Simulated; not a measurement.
Take Ce in the fcc (Cu type) structure (space group Fm-3m, No. 225; a = 4.590 Å; relaxed with 0.1 eV smearing) as the base. Axes: x, y, z lie along the cube axes.

Calculations: PBEsol, PAW, 420 eV (no spin-orbit coupling), earlier PAW set.

A first run, uniaxial strain ε_yy = +1.17 %, gives secant values C11 ≈ 65 GPa and C12 ≈ 36 GPa from its stress. A second run applies isotropic strain −1.95 %.

What does linear elasticity predict for the bulk modulus −ΔP/(ΔV/V₀) in the second run, and what does the run give?

Linear elasticity: (C11 + 2 C12)/3 = 46 GPa. The run gives 56 GPa; any difference comes from nonlinear terms at these strains and numerical noise.

The 4f electrons are in the valence with no U and their state was not checked, so volumes and moments can be off. Stability against distortions was not tested. All final runs are without spin polarisation.
